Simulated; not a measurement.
```xyz
72
Lattice="9.3973 0.0053 0.0026 -4.6940 8.1320 -0.0047 0.0028 -0.0042 10.0400" Properties=species:S:1:pos:R:3 pbc="T T T"
Si    -0.0073     1.8076    -0.0113
Al     0.0005     1.8223     5.0019
Al    -1.5817     4.5106     0.0041
Al    -1.5510     4.4921     4.9951
Al    -3.1405     7.2140     0.0007
Al    -3.1371     7.2340     5.0050
Al     3.1240     1.8311    -0.0038
Al     3.1437     1.8178     4.9948
Al     1.5850     4.5187    -0.0661
Al     1.5647     4.5176     5.0223
Al     0.0031     7.2184    -0.0051
Al     0.0285     7.2417     4.9833
Al     6.2795     1.8318    -0.0341
Al     6.2567     1.8041     4.9894
Al     4.7091     4.5248     0.0074
Al     4.6924     4.5171     5.0085
Al     3.1569     7.2278    -0.0172
Al     3.1306     7.2284     5.0097
Al     1.5723     0.8994     2.5035
Al     1.5560     0.9074     7.5056
Al     0.0076     3.6244     2.4719
Al     0.0047     3.5990     7.5109
Al    -1.5608     6.3260     2.5185
Al    -1.5606     6.3169     7.5018
Al     4.7030     0.9089     2.5081
Si     4.6937     0.9000     7.5279
Al     3.1333     3.6205     2.4847
Al     3.1480     3.6368     7.5317
Al     1.5790     6.3268     2.4819
Al     1.5920     6.3247     7.5313
Al     7.8097     0.8942     2.5157
Al     7.8500     0.8971     7.4364
Al     6.2611     3.6070     2.5141
Al     6.2496     3.6277     7.5233
Al     4.6935     6.3307     2.5185
Al     4.7007     6.3171     7.5100
N      0.0090     1.7988     1.7666
N      0.0134     1.8016     6.9350
N     -1.5734     4.5209     1.9022
N     -1.5837     4.4973     6.9282
N     -3.1275     7.2283     1.9057
N     -3.1204     7.2358     6.9339
N      3.1345     1.7958     1.8833
N      3.2304     1.7408     6.9739
N      1.5695     4.5171     1.8580
C      1.5617     4.5141     6.9599
N     -0.0061     7.2405     1.8922
N      0.0041     7.3509     6.9535
N      6.2427     1.8095     1.8464
N      6.1560     1.7623     6.9986
N      4.7077     4.5251     1.9076
N      4.7224     4.5137     6.9243
N      3.1459     7.2228     1.8659
N      3.1479     7.2290     6.9589
N      1.5936     0.9173     4.4140
N      1.4835     0.9505     9.4597
N      0.0146     3.6205     4.3580
N     -0.0220     3.4986     9.4888
N     -1.5534     6.3261     4.4370
N     -1.5560     6.3215     9.4241
N      4.6759     0.9125     4.4066
N      4.6920     0.8962     9.3325
N      3.1436     3.6052     4.3890
N      3.1708     3.6001     9.4569
N      1.5614     6.3155     4.3836
N      1.5704     6.3604     9.4570
C      7.8343     0.9149     4.4333
N      7.9267     0.9591     9.4345
N      6.2510     3.6268     4.4245
N      6.2713     3.6199     9.4285
N      4.7133     6.3084     4.4246
N      4.7176     6.3209     9.4284
```

The mixing enthalpy is taken against the end members in the wurtzite type (which need not be the stable form of CSi), relaxed in the same cell and mesh.

Method: PBE (plane waves to 420 eV, PAW). Scalar-relativistic, without spin–orbit coupling; PBE gaps are too small against experiment. Its k-point mesh 2×2×2, Fermi–Dirac width 0.01 eV.

Q: Give the composition and order of this alloy cell, and its volume, bond lengths, mixing enthalpy and gap.

A: A 72-atom cell of (Al,Si)(N,C) started in the wurtzite structure, site fractions Al 0.944, Si 0.056, N 0.944, C 0.056, short-range order -0.06 in the first shell of the mixed sites (0 is random, a negative value favours unlike neighbours), space group P1 at the end.
The volume per atom is 10.66 Å³. The Al–N bonds is 1.915 Å on average, from 1.861 to 2.012 (128). The N–Si bonds is 1.787 Å on average, from 1.775 to 1.807 (8), the Al–C bonds comes out as 1.906 Å on average, from 1.888 to 1.938 (8) and the mixing enthalpy per site of the first mixed sublattice is 86 meV. The departure of the mean lattice parameter from Vegard's line is under 0.15 %, inside the noise of the relaxations and the PBE gap over the mesh and listed points off it is 3.11 eV.
